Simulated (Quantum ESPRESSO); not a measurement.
## Short convergence ladders for the (111) slab of Li2S (cut from a parent of space group no. 225; 6 atoms in the cell)

```
Li2S
1.0
    4.02443     0.00000     0.00000
   -2.01221     3.48526     0.00000
    0.00000     0.00000    18.92888
Li S
4 2
Cartesian
  4.02442   2.32351   7.00000
  2.01222   1.16175   8.64298
  0.00000   0.00000  10.28590
  4.02442   2.32351  11.92889
  0.00000   0.00000   7.82151
  2.01222   1.16175  11.10737
```

Base method: LDA (PZ), GBRV 1.5 ultrasoft (LDA) pseudopotentials (plane waves; Quantum ESPRESSO).

Base settings: ecutwfc = 40 Ry; ecutrho = 200 Ry; occupations = smearing; smearing = fermi-dirac; degauss = 0.000734986 Ry; mixing_mode = local-TF; potentials = {Li: li_lda_v1.4.uspp.F.UPF, S: s_lda_v1.4.uspp.F.UPF}; K_POINTS = automatic 3 3 1 0 0 0; conv_thr = 1e-10 Ry; mixing_beta = 0.4.

The count of work is k-points × plane waves × bands × iterations; it is no time. 

**The vacuum**

The mesh stays at the base's, so the ladder's end is converged at best in this setting alone.

Only quantities that move along the ladder and can be compared are tabulated; the gap is left out on so coarse a mesh.

```tsv
vacuum between outermost atoms (Å)	free energy less the last step's (meV/atom)	largest difference of a force vector from the last step's (eV/Å)	count of work / last
3.0	14.35	0.177	0.14
5.0	2.55	0.016	0.17
7.0	0.42	0.004	0.27
14.0	0.00	0.000	0.43
30.0	0.00	0.000	1.0
```

Smallest vacuum between outermost atoms (Å) that holds the forces within 0.005 eV/Å of the last step, with all finer ones: 7.0, at 0.27 of the last step's count of work; the step before is off by 0.016 eV/Å.

Smallest vacuum between outermost atoms (Å) that holds the free energy within 5 meV/atom of the last step, with all finer ones: 5.0, at 0.17 of the last step's count of work; the step before is off by 14 meV/atom.

**The k-point mesh**

Only quantities that move along the ladder and can be compared are tabulated.

```tsv
K_POINTS	free energy less the last step's (meV/atom)	largest difference of a force vector from the last step's (eV/Å)	count of work / last
automatic 2 2 1 0 0 0	105.59	0.089	0.057
automatic 3 3 1 0 0 0	11.31	0.019	0.081
automatic 5 5 1 0 0 0	0.30	0.001	0.14
automatic 7 7 1 0 0 0	0.01	0.000	0.22
automatic 18 18 1 0 0 0	0.00	0.000	1.0
```

Coarsest K_POINTS that holds the free energy within 2 meV/atom of the last step, with all finer ones: automatic 5 5 1 0 0 0, at 0.14 of the last step's count of work; the step before is off by 11 meV/atom.

Coarsest K_POINTS that holds the forces within 0.01 eV/Å of the last step, with all finer ones: automatic 5 5 1 0 0 0, at 0.14 of the last step's count of work; the step before is off by 0.019 eV/Å.

**The plane-wave cutoff**

Moved along: ecutrho.

The mesh stays at the base's, so the ladder's end is converged at best in this setting alone.

Only quantities that move along the ladder and can be compared are tabulated; the gap is left out on so coarse a mesh.

| ecutwfc | free energy less the last step's (meV/atom) | count of work / last |
|---|---|---|
| 20 Ry | 450.58 | 0.14 |
| 28 Ry | 19.80 | 0.23 |
| 40 Ry | 0.43 | 0.36 |
| 48 Ry | 0.22 | 0.44 |
| 80 Ry | 0.00 | 1.0 |

Coarsest ecutwfc that holds the free energy within 5 meV/atom of the last step, with all finer ones: 40 Ry, at 0.36 of the last step's count of work; the step before is off by 20 meV/atom.

On the base run: the starting cell has typed, rounded lattice constants, without a prior relaxation at this level. The slab is cut from that crystal, and its faces are unrelaxed. Its lattice was rescaled by up to half a per cent. Spin polarisation is off, though cut faces can carry moments; a gap of a slab can lie between surface states.
